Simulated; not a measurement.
A periodic model of liquid or glassy (it is in mid-quench) Si24O48La: The frame is taken from the quench, at a set temperature of 2537 K (mean kinetic temperature of the ramp that ends there 2762 K), run with the CHGNet potential and a short-range wall. O atoms were pushed apart under 1.9 Å during the dynamics, to hinder bonds among them. The volume is set by the preparation, not predicted. It is a model cell: composition and starting density were chosen by hand, and all elements were melted together. Formal charges leave 3 electrons over. Levels lie close to the Fermi energy in this frame, and no moments were tried. The stretch lasted under a few ps.

```xyz
73
Lattice="10.3525 0.0000 0.0000 0.0000 10.3525 0.0000 0.0000 0.0000 10.3525" Properties=species:S:1:pos:R:3 pbc="T T T"
Si     6.8175     5.7036     0.3381
Si     9.5933     7.0475     4.0648
Si     3.7445     0.4339     6.0074
Si     9.2448     2.5342     5.4992
Si     6.2088     2.6857     6.3578
Si     1.1569     1.1493     6.9783
Si     0.4819     9.2778     2.1433
Si     6.0313     8.5173     9.9723
Si     1.3551     6.0984     6.4294
Si     1.9226     5.2897     0.2506
Si     0.8436     8.4694     7.8939
Si     9.7230     1.7076     1.3379
Si     7.0310     5.3763     3.1192
Si     9.8447     7.3207    10.1838
Si     3.7456     4.5315     6.3757
Si     4.9408     3.7485     8.8542
Si     6.4751    10.3004     2.1927
Si     1.9803     3.2346     2.1351
Si     3.2290     0.3624     3.0485
Si     7.6702     2.2975     3.1120
Si     6.8018     8.1375     4.5644
Si     1.1143     2.3357     9.7740
Si     3.5065     7.6218     9.6637
Si     5.4358     8.5326     7.3522
O      4.6594     7.0795     8.0727
O     10.3213     1.4367     5.8980
O      1.0309    10.1278     7.8041
O      3.3668     6.0838    10.2972
O      0.0077     0.3319     1.8598
O      6.2021     6.4752     4.2162
O      8.4421     7.8525     5.1285
O      6.2538     5.4491     1.6904
O      0.7660     6.3640     0.1570
O      2.7997     2.0108     3.0774
O      3.0702    10.0984     4.6951
O      2.5555     1.4103     6.4500
O      2.9932     5.9084     5.9494
O      2.1534     9.8992     1.8025
O      0.2869     3.0445     2.3932
O      2.7115     4.5861     1.7356
O     10.1119     1.6689    10.2412
O      8.6111     6.1413     3.2073
O      8.4427     6.4380     0.1715
O      2.0250     8.2560     9.2098
O      4.7381     0.0763     2.0707
O     10.0278     8.5619     0.8471
O      4.4232     9.0421     9.8688
O      5.1934     1.7175     5.6141
O      7.8174     2.1070     6.0030
O      9.6676     4.0664     5.5805
O      0.3876     6.2532     5.0457
O      3.8074     4.5038     8.0827
O      5.9885     7.0242    10.2971
O      5.2442     4.0662     5.8486
O      2.3310     2.3546     0.4830
O      6.9947     9.6929     0.8271
O      6.6538     1.1535     3.1909
O      4.2839     9.7655     7.1882
O      6.8840     9.5053     3.5906
O      6.2226     3.4688     7.9685
O      1.7081     1.8895     8.3769
O      6.5595     8.9004     8.6274
O      1.0772     3.9024    10.1554
O      9.7695     7.9578     8.5114
O      1.5867     7.4353     6.9528
O      5.9738     4.4440     9.7219
O      8.3398     2.5417     1.5108
O      0.5505     5.1239     7.3604
O     10.2583     8.3743     3.3187
O      8.9807     1.7122     4.0062
O      6.1520     8.4688     5.9596
O      7.1655     3.7590     3.6256
La     8.5251     5.7550     6.6805
```

Computed with PBE, scalar-relativistic without spin-orbit coupling (plane waves to 420 eV, PAW). Sampling: the zone centre alone; Fermi-Dirac width 0.1 eV; no spin polarisation, though the count of electrons is odd. One k-point is coarse where levels lie close to the Fermi energy, as here: forces can move by some tenths of an eV/Å on a denser mesh.

### Question
What static pressure (without the ions' kinetic part) does the frame have on this sampling and cutoff?

### Answer
1.15 GPa

### Question
Give the DFT forces beside those of the CHGNet potential, and the mean absolute difference of the components.

### Answer

```tsv
atom	Fx	Fy	Fz	Fx CHGNet	Fy CHGNet	Fz CHGNet
Si1	2.01	-0.41	-8.67	1.95	-0.07	-8.05
Si2	1.75	2.08	1.75	1.88	1.95	2.09
Si3	2.93	2.11	0.14	2.64	1.86	0.09
Si4	0.65	-0.06	-3.71	0.81	-0.07	-4.02
Si5	0.27	2.23	1.35	0.94	1.97	1.68
Si6	-2.57	0.71	2.88	-2.31	0.28	2.65
Si7	3.08	-1.69	-3.04	3.38	-1.27	-3.27
Si8	-1.90	4.73	5.50	-2.36	4.22	5.08
Si9	0.38	-7.89	-4.26	-0.27	-7.35	-3.83
Si10	0.87	-3.48	1.20	1.15	-3.05	1.53
Si11	3.41	2.25	4.22	3.88	2.70	4.27
Si12	1.30	3.06	7.01	1.06	2.63	7.25
Si13	0.59	0.60	2.82	0.52	0.44	2.64
Si14	-0.62	-0.18	0.36	-0.81	0.13	0.40
Si15	0.36	-0.89	0.49	1.12	-0.28	0.93
Si16	-2.04	-2.89	0.91	-0.80	-1.92	-0.18
Si17	-5.51	-1.84	0.90	-5.44	-1.41	1.64
Si18	-1.30	-6.58	-2.43	-0.95	-5.72	-1.96
Si19	0.09	0.25	-3.86	0.21	-0.04	-3.99
Si20	5.14	2.00	-0.46	5.16	1.10	-0.59
Si21	1.98	-0.93	-2.04	1.43	-0.28	-2.15
Si22	4.22	1.51	0.96	3.77	1.04	0.45
Si23	-0.40	0.89	-4.24	-0.29	1.34	-4.26
Si24	-3.37	-1.13	4.16	-2.76	-1.48	4.14
O25	0.03	3.56	-0.60	-0.16	3.90	-0.34
O26	2.56	-1.09	2.83	2.74	-1.15	3.21
O27	-1.76	-4.07	-1.36	-2.06	-4.50	-1.46
O28	-0.72	1.47	-0.46	-0.94	1.14	-0.50
O29	-3.91	4.48	1.10	-4.45	4.64	1.35
O30	1.76	0.77	-1.06	2.00	0.84	-1.31
O31	0.11	-1.30	-0.81	0.18	-1.50	-0.78
O32	-0.45	-1.60	7.38	-0.53	-1.63	7.10
O33	-0.93	0.61	0.28	-1.03	0.26	0.06
O34	0.14	-0.30	0.14	0.11	0.07	0.06
O35	1.38	0.08	-2.97	1.50	-0.10	-2.91
O36	4.74	0.09	-3.45	4.54	0.40	-3.38
O37	-0.91	-0.74	-0.52	-0.55	-1.62	-0.51
O38	0.09	-1.81	3.98	0.42	-2.17	4.07
O39	2.13	-0.82	-1.69	2.04	-0.87	-1.66
O40	-1.37	2.41	-0.30	-1.40	2.20	-0.28
O41	-0.57	-0.40	-5.39	-0.15	-0.15	-5.86
O42	-1.60	-1.93	-1.27	-1.86	-2.00	-1.28
O43	-0.62	-0.59	-0.55	-0.69	-0.87	-0.45
O44	0.33	-0.42	-0.27	0.13	-0.54	-0.39
O45	-0.89	-0.25	2.11	-1.17	-0.22	2.25
O46	0.39	-0.55	-0.42	0.19	-0.81	-0.69
O47	0.09	-2.23	1.87	0.12	-2.72	1.92
O48	-2.80	-4.58	0.79	-2.93	-4.71	0.83
O49	-5.38	1.11	3.10	-5.70	1.41	3.37
O50	-2.12	-0.55	0.02	-2.14	-0.61	0.02
O51	-2.15	1.90	-1.99	-1.69	2.05	-2.17
O52	-2.17	0.91	-2.17	-1.75	0.46	-2.05
O53	-0.13	-1.11	1.02	0.14	-1.26	0.99
O54	0.69	1.12	-0.84	-0.16	1.51	-0.76
O55	1.35	-2.73	3.57	1.20	-2.55	3.29
O56	-0.75	-1.84	-2.02	-0.66	-1.80	-2.13
O57	-1.33	3.21	-0.96	-1.35	3.70	-1.45
O58	0.48	0.05	-1.08	0.43	0.07	-1.21
O59	0.07	-6.19	1.60	0.24	-6.90	1.56
O60	3.42	-4.92	-6.65	2.34	-5.21	-6.59
O61	-2.47	1.51	-0.01	-2.64	2.17	0.59
O62	2.16	1.39	-7.04	2.29	1.45	-6.88
O63	-1.70	6.00	-2.01	-1.44	5.63	-2.03
O64	-0.38	-1.27	1.52	-0.39	-1.37	1.49
O65	0.28	9.12	1.69	0.17	8.47	1.46
O66	4.44	6.19	7.84	3.71	6.25	7.73
O67	-2.05	-1.48	1.63	-2.04	-1.45	1.74
O68	-0.83	0.72	0.98	-0.63	0.62	1.01
O69	0.17	-1.46	1.68	0.18	-1.32	1.80
O70	-1.16	2.18	-1.23	-1.05	2.54	-1.37
O71	-0.08	-0.12	0.03	-0.16	-0.03	0.16
O72	-0.63	2.79	-0.53	-0.56	2.87	-0.49
La73	1.73	-1.75	0.59	1.72	-1.28	0.31
```
(forces in eV/Å)
Mean absolute difference 0.258 eV/Å against an r.m.s. DFT component of 2.66 eV/Å.
